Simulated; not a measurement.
## Effective masses and thermopower of BP under load (space group P6_3mc)

Consider BP in the wurtzite structure (ordinary BP is zinc blende).

```xyz
4
Lattice="3.1798 0.0000 0.0000 -1.5899 2.7537 0.0000 0.0000 0.0000 5.2631" Properties=species:S:1:pos:R:3 pbc="T T T"
B      1.5899     0.9179     2.6335
B      0.0000     1.8358     0.0019
P      1.5899     0.9179     4.6033
P      0.0000     1.8358     1.9717
```

Computed with PBEsol with spin-orbit coupling, rigid bands (plane waves, PAW). Condition of this run: uniaxial stress zz = 1 GPa (compression positive) (the target of the relaxation). How the cell was made: cell and atoms relaxed with PBEsol, then loaded as said.

The band gap is 0.81 eV and the electron conductivity mass (300 K, dilute) is 0.43 (x), 0.43 (y), 0.25 (z) mₑ. The hole conductivity mass (300 K, dilute) is 0.43 (x), 0.43 (y), 0.59 (z) mₑ, the effective density of states N_c (300 K) is 1.0e19 cm⁻³ and the effective density of states N_v (300 K) comes out as 1.0e19 cm⁻³. The density-of-states mass, electrons is 0.56 mₑ and the density-of-states mass, holes is 0.56 mₑ. The Seebeck coefficient, n-type 1e19 cm⁻³, 300 K comes out as -229 μV/K. The Seebeck coefficient, p-type 1e19 cm⁻³, 300 K is 253 μV/K. The best p-type power factor at 300 K for τ = 10 fs (best axis; densities from 1e16 to 1e21 cm⁻³ tried, whether or not they can be reached) is 6.1 μW/(cm·K²) at 1e20 cm⁻³.

Rigid bands; masses and Seebeck coefficients take one relaxation time τ for all states and one kind of carrier; polarons and phonon drag are left out.
